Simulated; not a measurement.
A 65-atom cell of H interstitial started on S in rock-salt PbS, charge +1, off equilibrium (a step of a relaxation). All values below come from PBE, PAW (plane waves to 420 eV). 2×2×2 shifted k-points, no spin polarisation. The relaxation began from host sites, with small random moves. Other starts of this defect can end lower.

```
65
Lattice="12.017 0.000 0.000 0.000 12.017 0.000 0.000 0.000 12.017" Properties=species:S:1:pos:R:3 pbc="T T T"
Pb     0.062     0.063    -0.196
Pb    -0.042     3.131     2.962
Pb     3.125    -0.025     2.974
Pb     3.022     3.021    -0.013
S      0.026     0.018     2.999
S      0.008     3.014    -0.012
S      3.031     0.001    -0.015
S      2.995     2.987     2.994
Pb    -0.028    -0.035     6.122
Pb     0.001     3.049     8.986
Pb     3.051     0.002     8.999
Pb     3.003     2.999     6.003
S      0.006     0.004     8.991
S     -0.010     2.998     5.997
S      2.993    -0.007     5.997
S      3.005     3.001     9.003
Pb     0.002     6.032    -0.040
Pb     0.077     8.817     3.059
Pb     3.051     5.997     3.003
Pb     3.024     9.004    -0.010
S      0.004     5.997     3.009
S      0.017     9.025     0.009
S      3.007     6.009     0.002
S      3.031     8.995     3.002
Pb     0.005     5.990     6.053
Pb     0.003     8.979     9.027
Pb     3.025     6.009     9.009
Pb     3.026     9.001     6.025
S      0.005     6.011     9.014
S      0.005     9.005     6.006
S      3.005     6.000     6.007
S      3.008     9.016     9.012
Pb     6.026    -0.002    -0.043
Pb     5.984     3.051     3.001
Pb     8.801     0.078     3.067
Pb     9.002     3.011    -0.013
S      5.984     0.004     3.008
S      6.013     3.007     0.003
S      9.033     0.009     0.013
S      9.003     3.006     3.004
Pb     5.997     0.002     6.050
Pb     6.008     3.026     9.007
Pb     8.980     0.001     9.030
Pb     9.003     3.025     6.027
S      6.013     0.004     9.010
S      6.004     3.005     6.008
S      9.006     0.006     6.006
S      9.017     3.006     9.011
Pb     6.016     6.017    -0.019
Pb     6.036     8.974     3.000
Pb     8.977     6.040     3.002
Pb     9.038     9.028     0.012
S      6.010     6.012     3.006
S      6.030     9.019     0.001
S      9.021     6.014     0.003
S      9.036     9.028     3.010
Pb     6.014     6.011     6.025
Pb     6.019     9.001     9.018
Pb     8.999     6.019     9.018
Pb     9.005     9.006     6.011
S      6.012     6.013     9.015
S      6.010     9.017     6.008
S      9.018     6.013     6.006
S      9.024     9.021     9.014
H     -0.824    -0.779     2.247
```

Q: Which atoms (counted from 1) feel the largest forces, and how much energy is released by the end of this relaxation?

A: 
| atom | Fx | Fy | Fz | size (eV/Å) |
|---|---|---|---|---|
| H65 | 0.31 | 0.29 | 0.28 | 0.50 |
| S5 | -0.32 | -0.28 | -0.25 | 0.49 |
Relaxation lowers the energy by 0.013 eV.
